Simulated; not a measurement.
Given:

```
CELL_PARAMETERS angstrom
      3.98588     0.00000     0.00000
      0.00000     3.98588     0.00000
      0.00000     0.00000     4.04450
ATOMIC_POSITIONS crystal
  Nb 0.50000 0.50000 0.44695
  K  0.00000 0.00000 0.93153
  O  0.50000 0.50000 0.90669
  O  0.50000 0.00000 0.41042
  O  0.00000 0.50000 0.41042
```

No spin polarisation.

All numbers come from r2SCAN, PAW, 500 eV (without spin-orbit coupling). Settings: 8×8×8 k-points, 0.05 eV Fermi–Dirac smearing.

Problem. Predict the smallest direct gap and gap character.

Solution. 
```json
{
  "smallest_direct_gap": "2.86 eV",
  "gap_character": "indirect, A → Γ"
}
```

Load acts through the strain it causes; cell and atoms are relaxed under it. Beyond what the load breaks, stability against distortions was not tested. The cell was made from KNbO3 (space group P4mm, No. 99) by this change: uniaxial stress, 2 GPa compression along z. This is not the structure that KNbO3 has at room temperature and ambient pressure.
